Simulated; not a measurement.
**ZnSiP2: energy against strain**

ZnSiP2 (chalcopyrite, I-42d, 18.707 Å³/atom and stress up to 0.01 GPa in the relaxed cell, c along z) under a strain ε along c (axis z), the other axes held. PBEsol in a plane-wave DFT program (PAW, default set), 420 eV, 9×9×9 Γ-centred mesh, Fermi-Dirac smearing 0.05 eV; ions are relaxed, or left where forces stay under 0.02 eV/Å, within the symmetry of each cell.

Here s stands for strain and y for E less E0.

```
strain (%)  E less E0 (meV/atom)
----------  --------------------
-3.00                          ?
-1.50                       1.89
-0.75                       0.47
0.00                        0.00
0.75                        0.46
1.50                        1.85
```

Taking a parabola for y over the 5 complete rows: Least squares gives y = -0.002 - 0.0120·s + 0.8317·s². Residuals (row less fit): 0.003, -0.005, 0.002, 0.003, -0.001; standard error 0.005 (degrees of freedom: 2). Twice the quadratic coefficient over the volume, 2 × 0.8317 meV × 10⁴ × 0.1602 / 18.707 Å³, is the elastic constant C33 = 142.5 ± 0.4 GPa (± standard error of the fit, which holds the terms cut off).

Problem. Estimate the missing y (s = -3.00); what did the run itself give?

Solution. y = -0.002 - 0.0120 × (-3.00) + 0.8317 × (-3.00)² = 7.519 meV/atom. The calculation gives 7.64 meV/atom, 0.121 meV/atom above the prediction (1.6 % of the range of y in the table). The row lies outside the fitted rows, so this is an extrapolation. The scatter of the fitted rows lies at the last printed digit.

A polynomial of degree 3 through the 8 other runs of the series gives 7.64 there, so most of the miss is curvature that the fit leaves out. Rows are the converged runs of the series near zero and its far end; series whose fitted rows scatter by over a few per cent of the range, as at a crossing or softening among them, aren't shown in this form, nor equations of state whose B0' disagrees with the runs' pressures. Most that stay on the fit to the last digits aren't either.
